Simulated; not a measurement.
## Na, pressure series

Take Na in the bcc (W type) structure (space group Im-3m, No. 229; a = 4.1695 Å) as the base.

Cell and atoms are relaxed at each pressure.

The values are results of plane-wave PAW DFT at the PBEsol level (unnamed code 420 eV), spin-orbit coupling left out, not measurements.

Notes on the quantities. enthalpy: H = E + PV relative to the base's energy.

| variant | enthalpy | volume per atom |
|---|---|---|
| base | – | 36.24 Å³ |
| pressure −1 GPa | -0.24 eV/atom | 43.15 Å³ |
| pressure 0.3 GPa | +0.07 eV/atom | 34.96 Å³ |
| pressure 0.7 GPa | +0.15 eV/atom | 33.53 Å³ |
| pressure 1.5 GPa | +0.31 eV/atom | … |
| pressure 3 GPa | +0.59 eV/atom | 28.45 Å³ |
| pressure 5 GPa | +0.93 eV/atom | 25.85 Å³ |
| pressure 7.5 GPa | +1.32 eV/atom | 23.60 Å³ |
| pressure 10 GPa | +1.67 eV/atom | 21.98 Å³ |

Fill in the withheld entries from the trend.


- pressure 1.5 GPa, volume per atom: 31.36 Å³

Load acts through the strain it causes; cell and atoms are relaxed under it. No phonon test of stability was made. No other phases were tried under pressure.
